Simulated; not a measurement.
MgO (Fm-3m), the program with PBE, rigid bands. Band gap 4.73 eV, N_c = 5.25e18 cm⁻³ and N_v = 3.08e20 cm⁻³ at 300 K, conductivity masses of 0.357 mₑ (electrons) and 2.34 mₑ (holes). Take k_BT = 0.02585 eV.

**Question.** Find the intrinsic carrier density and the intrinsic Fermi level.

**Answer.** n_i = √(N_c N_v) exp(−E_g/2k_BT) = 4.02e19 × exp(−91.48) = 7.5e-21 cm⁻³. The level lies (k_BT/2) ln(N_v/N_c) = 53 meV from mid-gap (positive towards the conduction band). Each 0.1 eV added to the gap lowers n_i by a factor of 6.9.

**Question.** What thermal injection velocity √(2k_BT/πm) limits a ballistic channel?

**Answer.** 9.00e6 cm/s for electrons and 3.52e6 cm/s for holes, a ratio of √(m_h/m_e) = 2.56, for dilute carriers.

**Question.** A film of it is 8 nm thick. Estimate the confinement energies in an infinite well.

**Answer.** ħ²π²/(2m t²) = 0.376 eV·nm²/(m/mₑ × t²) gives 16.5 meV for electrons and 2.51 meV for holes, so the gap would widen to about 4.75 eV. Finite barriers and nonparabolic bands lower this, and with several valleys or bands the heaviest mass along the normal sets the lowest level, not this average.

Rigid bands with the computed gap; masses take one relaxation time for all states. Spin-orbit coupling is left out. Geometry: cell and atoms relaxed with PBEsol.
